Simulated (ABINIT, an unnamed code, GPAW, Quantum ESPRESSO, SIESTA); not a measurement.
**NaAsF₆ (Fm-3m, 8 atoms in the cell) computed with different codes at matched settings**

Self-consistent single point.

```xyz
8
Lattice="0.0000 3.9659 3.9659 3.9659 0.0000 3.9659 3.9659 3.9659 0.0000" Properties=species:S:1:pos:R:3 pbc="T T T"
Na     3.9659     3.9659     3.9659
As     0.0000     0.0000     0.0000
F      3.9659     3.9659     6.1998
F      3.9659     3.9659     1.7321
F      6.1998     3.9659     3.9659
F      1.7321     3.9659     3.9659
F      3.9659     6.1998     3.9659
F      3.9659     1.7321     3.9659
```

Shared settings, as the unnamed code writes them: kpoints.mp_grid.grid = 3 3 3; scf.occupations.method = fixed. Potentials and cutoffs stand in the table.

```tsv
code	model	pressure (GPa)	largest force (eV/Å)	gap on the mesh (eV)	cutoff
ABINIT	PBEsol, norm-conserving pseudopotentials (PseudoDojo nc-sr-04 PBEsol standard)	2.74	0.283	5.623	88 Ry
SIESTA	GGA PBEsol, numerical atomic orbitals TZP, PseudoDojo PBEsol standard norm-conserving potentials (rewritten from UPF to PSML)	6.86	1.443	5.193	grid 300 Ry
unnamed code	PBEsol, default PAW files made with PBE	2.34	0.326	5.686	default
Quantum ESPRESSO	PBEsol, GBRV 1.5 ultrasoft (PBESOL) pseudopotentials	5.81	1.019	5.597	40 Ry
GPAW	PBEsol, GPAW PAW datasets PBEsol (made by gpaw-setup)	–	0.713	5.654	900 eV
```

A dash marks a value that a program does not give, or that is left out as unsure.

Gaps are read on the mesh.

The spread over the programs that give each value: pressure within 4.52 GPa; largest force within 1.160 eV/Å; gap on the mesh within 0.493 eV.

SIESTA uses small atom-centred bases, whose incompleteness enters pressures, forces and empty levels differently from a plane-wave cutoff. The unnamed code's pressure is given at a fixed set of plane waves, as the other plane-wave codes print theirs; with its correction for the finite basis it is 2.97 GPa (the shift of 0.63 GPa shows how far the cutoff is from converged). The pressure of GPAW is left out: its cutoff lies under the one at which its stress was checked. In the pressure, SIESTA (by 4.12) and Quantum ESPRESSO (by 3.07) lie more than 1 GPa from the median of the plane-wave programs. The largest forces of SIESTA, Quantum ESPRESSO and GPAW are also more than twice those of ABINIT and the unnamed code. Geometry and functional are the same throughout, so these gaps between programs come from basis sets, cutoffs and potentials, not from physics. No cutoff was varied here, so Quantum ESPRESSO's pressure and force at 40 Ry and GPAW's force at 900 eV shouldn't be taken as converged. In the gap, SIESTA (by 0.446) lies more than 0.12 eV from the median of the plane-wave programs.

On the base mesh (4 4 4) the same programs gave: the unnamed code pressure 2.32 GPa, gap on the mesh 5.686 eV; Quantum ESPRESSO pressure 5.82 GPa, gap on the mesh 5.597 eV; ABINIT pressure 2.74 GPa, gap on the mesh 5.623 eV; GPAW gap on the mesh 5.654 eV; SIESTA pressure 6.88 GPa, gap on the mesh 5.193 eV.

The starting cell comes from a database of computed structures (which also holds hypothetical and non-ambient phases and stackings), without a prior relaxation at this level. Its lattice was rescaled by a random factor within 2.5 % of one.

Left out of this page: CP2K (on another mesh); FLEUR (with a known weakness of the program).

Keys are those of the unnamed code.
